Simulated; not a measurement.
```
CELL_PARAMETERS angstrom
      4.37775     0.00000     0.00000
      0.00000     6.17891     0.00000
      0.00000     0.00000    29.14741
ATOMIC_POSITIONS crystal
  Ga 0.00000 0.99747 0.99781
  As 0.50000 0.23009 0.99818
  Ga 0.50000 0.49176 0.06495
  As 0.00000 0.73293 0.06446
  Ga 0.00000 0.99119 0.13246
  As 0.50000 0.23397 0.13268
  Ga 0.50000 0.49111 0.20051
  As 0.00000 0.73398 0.20051
  Ga 0.00000 0.99119 0.26855
  As 0.50000 0.23397 0.26833
  Ga 0.50000 0.49176 0.33606
  As 0.00000 0.73293 0.33655
  Ga 0.00000 0.99747 0.40320
  As 0.50000 0.23009 0.40283
  In 0.50000 0.50715 0.47457
  As 0.00000 0.76415 0.47384
  In 0.00000 0.01166 0.54978
  As 0.50000 0.26300 0.55058
  In 0.50000 0.51304 0.62557
  As 0.00000 0.76308 0.62527
  In 0.00000 0.01321 0.70051
  As 0.50000 0.26276 0.70051
  In 0.50000 0.51304 0.77544
  As 0.00000 0.76308 0.77574
  In 0.00000 0.01166 0.85124
  As 0.50000 0.26300 0.85043
  In 0.50000 0.50715 0.92645
  As 0.00000 0.76415 0.92717
```

All values below come from PBE (plane waves to 420 eV, PAW). No spin–orbit coupling; PBE gaps are too small against experiment. Its k-point mesh 7×5×1, Fermi–Dirac width 0.01 eV.

### Question
This cell holds two materials in layers. Name them, and give its gap.

### Answer
A (110) superlattice of 7 layers of GaAs and 7 of InAs (both in the zinc blende type), in-plane lattice that of InAs; the cell holds Ga7As14In7; the substrate's cell, relaxed on its own mesh, departs from cubic by 0.2 %.
| Property | Value |
|---|---|
| strain of bulk GaAs held on this lattice, in plane and along the normal | +7.75 and +7.54 %, then -2.54 % |
| PBE gap of the superlattice over the mesh and listed points off it | under 0.05 eV |
